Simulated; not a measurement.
# What x(Zr) = 0.667, 9 atoms, Immm does to HfO2

The reference is HfO2 in the fluorite structure (space group Fm-3m, No. 225; a = 5.0585 Å).

The other end (x = 1) is ZrO2 in the fluorite structure (space group Fm-3m, No. 225): 10.98 Å³/atom, gap 3.89 eV; this end may not be an ambient phase.

The change: Zr replaces 66.7 % of the Hf, ordered in a cell of 9 atoms (starting symmetry Immm) and fully relaxed.

Level of theory: plane-wave PAW DFT at the r2SCAN level (unnamed code 500 eV), without spin-orbit coupling. Settings: 11×11×11 k-points, 0.05 eV Fermi–Dirac smearing.

```csv
quantity,base,changed,shift
volume per atom,10.79 Å³,10.92 Å³,+0.13 Å³
density,10.80 g/cm³,7.72 g/cm³,-3.08 g/cm³
shortest interatomic distance,2.190 Å,2.191 Å,+0.0003 Å
band gap,4.30 eV,3.95 eV,-0.35 eV
"gap character (in this cell's own zone, which can be folded)",–,"indirect, R → Γ",–
mixing energy,–,0 meV/atom,–
deviation of the volume from the linear (Vegard-type) interpolation,–,0.0 %,–
"bowing parameter b of this ordering, from Eg = [1−x] Eg[0] + x Eg[1] − b x [1−x]",–,0.3 eV,–
mean first-shell distances,–,"Hf–O 2.193 Å (end compound 2.190 Å), Zr–O 2.203 Å (end compound 2.204 Å)",–
```

Each cell is one ordered arrangement of few atoms, which overstates ordering effects compared with a random alloy. Spin-orbit coupling, missing from the scalar runs, can matter with Hf. No phonon test of stability was made. This is not the structure that HfO2 has at room temperature and ambient pressure. This is not the structure that ZrO2 has at room temperature and ambient pressure. Labels are those of the standard path for the cell's own space group.
